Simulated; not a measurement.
Where the default PAW files enter, the runs use the earlier of the program's two default sets.

Inside the gap of an insulator the Bloch states are evanescent, with a wavenumber k + iκ along the transport direction.

```xyz
4
Lattice="2.5051 0.0000 0.0000 0.0000 7.0970 0.0000 1.2526 0.0000 2.1695" Properties=species:S:1:pos:R:3 pbc="T T T"
B      2.5051     1.7742     1.4463
B      1.2526     5.3227     0.7232
N      0.0000     1.7742     0.0000
N      0.0000     5.3227     0.0000
```

Space group of this cell: P6_3/mmc. The cell was relaxed by PBE-D3(BJ); by r2SCAN its mean pressure is -1.4 GPa.

Transport runs along the normal of the first two printed cell vectors, the (100) plane of the conventional cell.

The gap is the functional's own. No spin-orbit coupling. Mid-gap values are those at the computed energy nearest the middle.

Task: Estimate the band gap and the smallest decay constant κ at mid-gap that r2SCAN run with an electronic-structure code returns for this system.

Result: Gap 4.15 eV on a 14×4×14 mesh; κ = 0.292 1/Å, at the zone centre.
